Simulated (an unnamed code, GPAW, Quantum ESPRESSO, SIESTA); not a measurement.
One structure in several programs: a (111) slab of AlRu (cut from a parent of space group no. 221; 10 atoms in the cell)

Self-consistent single point, at a second geometry (lattice scaled in the plane by 0.98). First geometry:

```xyz
10
Lattice="4.2888 0.0000 0.0000 2.1444 3.7142 0.0000 0.0000 0.0000 17.7488" Properties=species:S:1:pos:R:3 pbc="T T T"
Al     4.1134     3.1964     5.8610
Al     1.9690     1.9583     7.5829
Al     4.1134     0.7203     9.3049
Al     4.1134     3.1964    11.0268
Al     1.9690     1.9583    12.7488
Ru     1.9690     1.9583     5.0000
Ru     4.1134     0.7203     6.7220
Ru     4.1134     3.1964     8.4439
Ru     1.9690     1.9583    10.1659
Ru     4.1134     0.7203    11.8878
```

Shared settings, as the unnamed code writes them: kpoints.mp_grid.grid = 6 6 1; scf.occupations.method = fermi_dirac; scf.occupations.width = 0.1 eV. Potentials and cutoffs stand in the table.

| code | model | ΔF from the first geometry (meV/atom) | largest force (eV/Å) | cutoff |
|---|---|---|---|---|
| unnamed code | PBE, PAW files | -20.4 | 0.857 | default |
| Quantum ESPRESSO | PBE, GBRV 1.5 ultrasoft (PBE) pseudopotentials | -20.2 | 0.865 | 40 Ry |
| SIESTA | GGA PBE, numerical atomic orbitals DZP, PseudoDojo PBE standard norm-conserving potentials (rewritten from UPF to PSML) | -27.5 | 0.949 | grid 300 Ry |
| GPAW | PBE, GPAW PAW datasets PBE (gpaw-data 1.0.1) | -17.8 | 0.809 | 600 eV |

Size of the force on each atom (eV/Å): Sizes of forces hide their directions.

```csv
code,Al1,Al2,Al3,Al4,Al5,Ru6,Ru7,Ru8,Ru9,Ru10
unnamed code,0.281,0.191,0.090,0.126,0.326,0.857,0.714,0.106,0.099,0.414
Quantum ESPRESSO,0.295,0.194,0.088,0.142,0.313,0.865,0.711,0.105,0.095,0.394
SIESTA,0.295,0.165,0.098,0.061,0.288,0.949,0.626,0.131,0.004,0.338
GPAW,0.318,0.191,0.080,0.159,0.274,0.809,0.710,0.103,0.074,0.424
```

On the unnamed code's run: spin polarisation is off. The two faces of this cut differ, and no dipole correction was used.

The spread over the programs that give each value: ΔF from the first geometry within 9.7 meV/atom; largest force within 0.140 eV/Å.

SIESTA uses small atom-centred bases, whose incompleteness enters pressures, forces and empty levels differently from a plane-wave cutoff. In the force vectors, SIESTA (by 0.099) lies more than 0.08 eV/Å from the median of the plane-wave programs.

The starting cell comes from a database of computed structures (which also holds hypothetical and non-ambient phases and stackings), without a prior relaxation at this level. The slab is cut from that crystal, and its faces are unrelaxed. Its lattice was rescaled in the plane by a random factor within 2.5 % of one. For this run, on top of that: lattice scaled in the plane by 0.98.

Keys are those of the unnamed code.
